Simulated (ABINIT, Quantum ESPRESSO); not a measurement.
A Quantum ESPRESSO input for a self-consistent single point of ZrSe2 (P-3m1, 3 atoms in the cell) (DFT, PBE, plane waves, PSlibrary ultrasoft (PBE) pseudopotentials):

```fortran
&control
    calculation = 'scf'
    prefix = 'scf'
    outdir = './work'
    pseudo_dir = './'
    verbosity = 'high'
    tprnfor = .true.
    tstress = .true.
/
&system
    ibrav = 0
    nat = 3
    ntyp = 2
    ecutwfc = 55
    ecutrho = 330
    occupations = 'smearing'
    smearing = 'fd'
    degauss = 0.0036749
/
&electrons
    conv_thr = 1.0e-11
/
ATOMIC_SPECIES
Zr    91.2240  Zr.pbe-spn-rrkjus_psl.1.0.0.UPF
Se    78.9710  Se.pbe-n-rrkjus_psl.1.0.0.UPF
CELL_PARAMETERS bohr
   7.0731131878     0.0000000000     0.0000000000
  -3.5365565939     6.1254957045     0.0000000000
   0.0000000000     0.0000000000    11.8775938769
ATOMIC_POSITIONS crystal
Zr    0.0000000000    0.0000000000    0.0000000000
Se    0.6666666667    0.3333333333    0.7558800000
Se    0.3333333333    0.6666666667    0.2441200000
K_POINTS automatic
8 8 4  0 0 0
```

**Question.** Translate this input to ABINIT.

**Answer.** One input that does it (others would too):

```
# ZrSe2, PseudoDojo nc-sr-05 PBE standard
pp_dirpath "./"
pseudos "Zr.upf, Se.upf"
acell 3*1.0
rprim
         7.0731131878   -0.0000001356    0.0000000000
        -3.5365564765    6.1254957723    0.0000000000
         0.0000000000    0.0000000000   11.8775938769
natom 3
ntypat 2
znucl 40 34
typat 1 2 2
xred
         0.0000000000    0.0000000000    0.0000000000
         0.6666666667    0.3333333333    0.7558800000
         0.3333333333    0.6666666667    0.2441200000
ecut 43 Ha
ixc 11
occopt 3
tsmear 0.00183747
nband 29
kptopt 1
ngkpt 8 8 4
nshiftk 1
shiftk 0 0 0
nstep 100
tolvrs 1.0e-10
prtwf 0
prtden 0
```

Basis, cutoffs, solver keys and any potentials are the target program's own. This input uses DFT, PBE, plane waves, norm-conserving pseudopotentials (PseudoDojo nc-sr-05 PBE standard).

The starting cell comes from a database of computed structures (which also holds hypothetical and non-ambient phases and stackings), without a prior relaxation at this level. Its lattice was rescaled by a random factor within 2.5 % of one.
